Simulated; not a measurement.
## Band gap of GaAlAs2 (model structure, P-4m2, No. 115, 4 atoms in the cell) at several levels of theory

No measured value is used here.

| level (code) | value (eV) |
|---|---|
| LDA | 0.89 (direct) |
| PBEsol+SOC | 0.91 (direct) |
| r²SCAN+SOC | 1.38 (indirect) |
| dielectric-dependent PBEsol hybrid | 1.48 |
| HSE06+SOC | 1.75 (indirect) |
| PBE0 | 2.48 (indirect) |

Computed values are for a static lattice. Spin–orbit coupling is included only where a level's name says +SOC; with heavier elements it mostly lowers gaps and can invert bands.  The dielectric-dependent PBEsol hybrid took an exact-exchange fraction of 0.087 (1/ε∞ as computed). Values are at the PBEsol cell. Cutoffs and k meshes differ between the levels. The program's density-functional and Hartree–Fock values are scalar-relativistic unless marked +SOC, with PAW data made under PBE.

A model structure was made by putting elements into a prototype or built by hand; it is no filed structure, need not be a known phase, and can be a saddle point held by its symmetry.

The program is a first-principles code.
